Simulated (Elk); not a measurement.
# A self-consistent single point of Cu (Fm-3m, 1 atom in the cell) with Elk

Computed with PBE, all-electron FP-LAPW, Elk's shipped species files, APW+lo basis with extra local orbitals run with Elk 10.2.4.

Input as run:

```
tasks
  0

xctype
  20

rgkmax
  8.0

gmaxvr
  14.0

nxlo
  2

lorbcnd
  .true.

rmtscf
  0.92

lmaxi
  3

stype
  1

swidth
  0.00499791

maxscl
  100

scale
  1.889726125

avec
    0.0000000000    1.7708280000    1.7708280000
    1.7708280000    0.0000000000    1.7708280000
    1.7708280000    1.7708280000    0.0000000000

sppath
  'species/'

atoms
  1
  'Cu.in'
  1
  0.0000000000  0.0000000000  0.0000000000    0.0 0.0 0.0

ngridk
  11 11 11

vkloff
  0.5 0.5 0.5
```

Output (repeated stretches shortened):

```
│ Elk code version 10.2.4 │

All units are atomic (Hartree, Bohr, etc.)

│ Ground-state run starting from atomic densities │

Lattice vectors :
   0.000000000       3.346379934       3.346379934
   3.346379934       0.000000000       3.346379934
   3.346379934       3.346379934       0.000000000

Unit cell volume      :    74.94725620
Brillouin zone volume :    3.309663702

Muffin-tin inner radius fraction :   0.1000000000E-01

Nuclei treated as point charges

Species :    1 (Cu)
 parameters loaded from : Cu.in
 name : copper
 nuclear charge    :   -29.00000000
 electronic charge :    29.00000000
 atomic mass :    115837.2717
 muffin-tin radius :    2.208000000
 number of radial points in muffin-tin :    497
 atomic positions (lattice), magnetic fields (Cartesian) :
   1 :   0.00000000  0.00000000  0.00000000    0.00000000  0.00000000  0.00000000

Total number of atoms per unit cell :    1

Spin treatment :
 spin-unpolarised

Number of Bravais lattice symmetries :   48
Number of crystal symmetries         :   48
Crystal has inversion symmetry
Real symmetric eigensolver will be used

k-point grid :     11    11    11
k-point offset :   0.5000000000      0.5000000000      0.5000000000
k-point set is reduced with full crystal symmetry group
Total number of k-points :      146

Muffin-tin radius times maximum |G+k| :    8.000000000
 using average radius
Maximum |G+k| for APW functions       :    3.623188406
Maximum (1/2)|G+k|²                   :    6.563747112
Maximum |G| for potential and density :    14.00000000
 potential will be trimmed for |G| > 2 gkmax
Constant for pseudocharge density :    8
Radial integration step length :    4

G-vector grid sizes :     24    24    24
Number of G-vectors :     3479

Maximum angular momentum used for
 APW functions                      :    8
 outer part of muffin-tin           :    6
 inner part of muffin-tin           :    3

Total nuclear charge    :   -29.00000000
Total core charge       :    12.00000000
Total valence charge    :    17.00000000
Total excess charge     :    0.000000000
Total electronic charge :    29.00000000

Effective Wigner radius, rₛ :   0.8513138722

Number of empty states         :    4
Total number of valence states :   13
Total number of core states    :   12

Conduction state local-orbitals added automatically
Total number of local-orbitals :   82

Exchange-correlation functional :     20     0     0
 Perdew-Burke-Ernzerhof, Phys. Rev. Lett. 77, 3865 (1996)
 gradient requirement :    1
 generalised gradient approximation (GGA)

Smearing type :    1
 Methfessel-Paxton order 1, Phys. Rev. B 40, 3616 (1989)
Smearing width :   0.4997910000E-02
Effective electronic temperature (K) :    1578.215154

Mixing type :    3
 Broyden mixing, J. Phys. A: Math. Gen. 17, L317 (1984)

Kohn-Sham potential initialised from atomic data

│ Self-consistent loop started │
│ Loop number : 1 │
 total energy                :     -1644.20716015
│ Loop number : 2 │
 total energy                :     -1644.83039943
RMS change in Kohn-Sham potential (target) :   0.4155534087     (  0.1000000000E-05)
Absolute change in total energy (target)   :   0.6232392867     (  0.1000000000E-03)
│ Loop number : 3 │
 total energy                :     -1646.72243584
RMS change in Kohn-Sham potential (target) :   0.3481121969     (  0.1000000000E-05)
Absolute change in total energy (target)   :    2.047846223     (  0.1000000000E-03)
│ Loop number : 4 │
 total energy                :     -1648.03098098
RMS change in Kohn-Sham potential (target) :   0.2966654467     (  0.1000000000E-05)
Absolute change in total energy (target)   :    1.820506704     (  0.1000000000E-03)
│ Loop number : 5 │
 total energy                :     -1651.29836919
RMS change in Kohn-Sham potential (target) :   0.1598493657     (  0.1000000000E-05)
Absolute change in total energy (target)   :    3.722514880     (  0.1000000000E-03)
│ Loop number : 6 │
 total energy                :     -1653.75449993
RMS change in Kohn-Sham potential (target) :   0.5535823292E-01 (  0.1000000000E-05)
Absolute change in total energy (target)   :    3.386759458     (  0.1000000000E-03)
│ Loop number : 7 │
 total energy                :     -1654.98010945
RMS change in Kohn-Sham potential (target) :   0.4984690207E-02 (  0.1000000000E-05)
Absolute change in total energy (target)   :    2.072299385     (  0.1000000000E-03)
│ Loop number : 8 │
 total energy                :     -1655.07107289
RMS change in Kohn-Sham potential (target) :   0.1357973063E-02 (  0.1000000000E-05)
Absolute change in total energy (target)   :   0.6090382876     (  0.1000000000E-03)
│ Loop number : 9 │
 total energy                :     -1655.09600346
RMS change in Kohn-Sham potential (target) :   0.1806383082E-03 (  0.1000000000E-05)
Absolute change in total energy (target)   :   0.1771901448     (  0.1000000000E-03)
│ Loop number : 10 │
 total energy                :     -1655.09742717
RMS change in Kohn-Sham potential (target) :   0.5514772693E-04 (  0.1000000000E-05)
Absolute change in total energy (target)   :   0.4572124584E-01 (  0.1000000000E-03)
│ Loop number : 11 │
 total energy                :     -1655.09631515
RMS change in Kohn-Sham potential (target) :   0.2835641539E-04 (  0.1000000000E-05)
Absolute change in total energy (target)   :   0.1031829401E-01 (  0.1000000000E-03)
│ Loop number : 12 │
 total energy                :     -1655.09533530
RMS change in Kohn-Sham potential (target) :   0.5075234335E-05 (  0.1000000000E-05)
Absolute change in total energy (target)   :   0.1599725228E-02 (  0.1000000000E-03)
│ Loop number : 13 │
 total energy                :     -1655.09523478
RMS change in Kohn-Sham potential (target) :   0.2067071682E-05 (  0.1000000000E-05)
Absolute change in total energy (target)   :   0.2994026045E-03 (  0.1000000000E-03)
│ Loop number : 14 │
 total energy                :     -1655.09518524
RMS change in Kohn-Sham potential (target) :   0.4747031137E-06 (  0.1000000000E-05)
Absolute change in total energy (target)   :   0.2531909786E-04 (  0.1000000000E-03)
Convergence targets achieved

│ Loop number : 15 │

Energies :
 Fermi                       :     0.301960102593
 sum of eigenvalues          :     -946.325368679
 electron kinetic            :      1683.32035215
 core electron kinetic       :      1498.67907539
 Coulomb                     :     -3270.70116354
 Coulomb potential           :     -2541.69519197
 nuclear-nuclear             :     -225.566221365
 electron-nuclear            :     -3548.57469238
 Hartree                     :      503.439750203
 Madelung                    :     -1999.85356756
 xc potential                :     -87.9505288565
 exchange                    :     -66.3284034016
 correlation                 :     -1.38595668815
 total energy                :     -1655.09517148

Density of states at Fermi energy :    3.932693608
 (states/Hartree/unit cell)

Estimated indirect band gap :   0.6128152108E-02
 from k-point    109 to k-point     81
Estimated direct band gap   :   0.6045452091E-01
 at k-point    100

Charges :
 core                        :    12.00000000
 valence                     :    17.00000000
 interstitial                :    1.083805749
 muffin-tins (core leakage)
  species :    1 (Cu)
   atom    1                 :    27.91619425     (  0.4685989857E-03)
 total in muffin-tins        :    27.91619425
 total calculated charge     :    28.99487506
 total charge                :    29.00000000
 error                       :   0.5124944789E-02

│ Self-consistent loop stopped │
```

The run converged in 15 iterations. The count includes the last loop, which Elk runs after its targets are met.

The starting cell comes from a database of computed structures (which also holds hypothetical and non-ambient phases and stackings), without a prior relaxation at this level. Its lattice was rescaled by a random factor within 2.5 % of one. Spin polarisation is off. Values depend on the basis (sphere radii, cutoffs, local orbitals), which need not be converged. The log's line on a gap gives a spacing of levels on this mesh, which the program prints for metals too.
